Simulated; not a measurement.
**CuI: thickness series**

Take CuI in the zinc blende structure (space group F-43m, No. 216) as the base.

```
CuI
1.0
    0.00000     3.03967     3.03967
    3.03967     0.00000     3.03967
    3.03967     3.03967     0.00000
I Cu
1 1
Direct
  0.75000   0.75000   0.75000
  0.00000   0.00000   0.00000
```

Cartesian axes are those of the cell as printed.

Free-standing slabs (2 atom(s) a layer) normal to [110] with 15 Å of vacuum; in-plane cell held at bulk.

Calculations: PBE (PAW, no spin-orbit coupling).

Base values:

```
Item       Result
--------  -------
Band gap  1.10 eV
```

Q: The aim is a band gap between 1.82 eV and 1.97 eV. Which of these changes reaches it?
A. 7 layers
B. 2 layers
C. 5 layers
D. 1 layer
E. 3 layers

A: B, 2 layers. It gives 1.91 eV; 3 layers gives 1.13 eV; 5 layers gives 1.53 eV; 1 layer gives 2.36 eV; 7 layers gives 1.41 eV. Changes not listed may reach it too

Spin-orbit coupling, missing from the scalar runs, can matter with I. No phonon test of stability was made. All final runs are without spin polarisation.
